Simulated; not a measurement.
Step 11 of a relaxation of a melt-quenched model of amorphous B10Te40. It is a model cell: composition and starting density were chosen by hand, and all elements were melted together.

```
CELL_PARAMETERS angstrom
     11.26129     0.00000     0.00000
      0.00000    11.26129     0.00000
      0.00000     0.00000    11.26129
ATOMIC_POSITIONS crystal
  B  0.14289 0.79943 0.02273
  B  0.76572 0.43989 0.86935
  B  0.31537 0.12236 0.34253
  B  0.13026 0.85911 0.45948
  B  0.15497 0.97200 0.55236
  B  0.65499 0.54766 0.88431
  B  0.67157 0.64989 0.00033
  B  0.79585 0.57125 0.94221
  B  0.16082 0.72987 0.52461
  B  0.84314 0.25132 0.26973
  Te 0.80790 0.10701 0.13946
  Te 0.22975 0.48704 0.82873
  Te 0.49559 0.15299 0.24811
  Te 0.15847 0.09158 0.21583
  Te 0.51625 0.52219 0.02866
  Te 0.61626 0.59297 0.69926
  Te 0.66418 0.84973 0.99471
  Te 0.08951 0.14887 0.59435
  Te 0.89178 0.42889 0.71937
  Te 0.06402 0.85687 0.27949
  Te 0.32770 0.62720 0.22864
  Te 0.05420 0.31600 0.89645
  Te 0.23441 0.32054 0.10374
  Te 0.32864 0.85793 0.02748
  Te 0.86937 0.13066 0.76901
  Te 0.81866 0.59728 0.13849
  Te 0.70975 0.26728 0.92821
  Te 0.33653 0.63082 0.51113
  Te 0.39372 0.71067 0.76326
  Te 0.13027 0.60965 0.06504
  Te 0.34736 0.97746 0.47751
  Te 0.83593 0.67199 0.46985
  Te 0.72088 0.41060 0.30400
  Te 0.93072 0.66668 0.82905
  Te 0.61322 0.93619 0.76407
  Te 0.79611 0.91009 0.29215
  Te 0.06426 0.56102 0.49906
  Te 0.61706 0.09973 0.48743
  Te 0.42711 0.22150 0.96979
  Te 0.59331 0.34043 0.58672
  Te 0.35816 0.29918 0.66352
  Te 0.27268 0.30715 0.41723
  Te 0.57151 0.67536 0.40564
  Te 0.99245 0.89731 0.96114
  Te 0.15558 0.83503 0.70458
  Te 0.85252 0.21168 0.46431
  Te 0.31025 0.03186 0.84790
  Te 0.00219 0.36981 0.25239
  Te 0.53030 0.88709 0.26521
  Te 0.83085 0.88212 0.62948
```

Computed with PBE-D3(BJ), scalar-relativistic without spin-orbit coupling, PAW (unnamed code default set, large-core Te) (plane waves to 420 eV). Sampling: one k-point at (1/4, 1/4, 1/4); Fermi-Dirac width 0.05 eV; no spin polarisation.

Problem. Give the forces on the atoms.

Solution. 
| atom | Fx | Fy | Fz |
|---|---|---|---|
| B1 | 0.29 | 0.06 | 0.12 |
| B2 | -0.21 | 0.03 | 0.18 |
| B3 | -0.08 | 0.07 | 0.01 |
| B4 | 0.16 | 0.08 | 0.04 |
| B5 | -0.14 | 0.01 | 0.07 |
| B6 | -0.01 | -0.17 | 0.25 |
| B7 | 0.05 | 0.02 | 0.04 |
| B8 | -0.09 | 0.12 | 0.00 |
| B9 | 0.26 | -0.06 | 0.13 |
| B10 | -0.01 | 0.15 | -0.11 |
| Te11 | -0.03 | 0.04 | 0.07 |
| Te12 | 0.04 | 0.19 | 0.09 |
| Te13 | 0.04 | 0.05 | -0.02 |
| Te14 | -0.09 | -0.07 | 0.04 |
| Te15 | 0.05 | 0.06 | -0.04 |
| Te16 | 0.01 | 0.00 | -0.06 |
| Te17 | 0.01 | -0.02 | 0.03 |
| Te18 | 0.07 | 0.07 | -0.07 |
| Te19 | 0.14 | 0.00 | -0.02 |
| Te20 | -0.03 | 0.04 | -0.13 |
| Te21 | -0.03 | 0.02 | -0.01 |
| Te22 | 0.10 | -0.06 | 0.04 |
| Te23 | -0.01 | 0.04 | -0.08 |
| Te24 | -0.12 | -0.02 | 0.03 |
| Te25 | -0.05 | -0.09 | -0.02 |
| Te26 | -0.01 | -0.06 | 0.00 |
| Te27 | -0.03 | -0.10 | -0.01 |
| Te28 | -0.22 | 0.11 | 0.10 |
| Te29 | -0.04 | -0.09 | -0.21 |
| Te30 | 0.01 | -0.02 | -0.27 |
| Te31 | -0.13 | -0.07 | -0.04 |
| Te32 | -0.06 | 0.08 | 0.05 |
| Te33 | 0.15 | -0.03 | -0.19 |
| Te34 | 0.06 | -0.03 | 0.09 |
| Te35 | -0.02 | -0.08 | -0.09 |
| Te36 | 0.01 | -0.09 | 0.01 |
| Te37 | -0.02 | 0.04 | -0.04 |
| Te38 | -0.14 | 0.11 | 0.03 |
| Te39 | 0.01 | -0.03 | 0.08 |
| Te40 | -0.07 | 0.05 | 0.06 |
| Te41 | -0.03 | -0.08 | -0.08 |
| Te42 | 0.12 | -0.08 | -0.02 |
| Te43 | 0.12 | -0.02 | -0.07 |
| Te44 | -0.04 | -0.06 | -0.09 |
| Te45 | -0.08 | 0.01 | -0.09 |
| Te46 | -0.01 | -0.06 | 0.01 |
| Te47 | 0.10 | 0.00 | 0.03 |
| Te48 | -0.08 | -0.07 | 0.06 |
| Te49 | 0.06 | -0.12 | 0.05 |
| Te50 | 0.02 | 0.14 | 0.03 |
(forces in eV/Å)
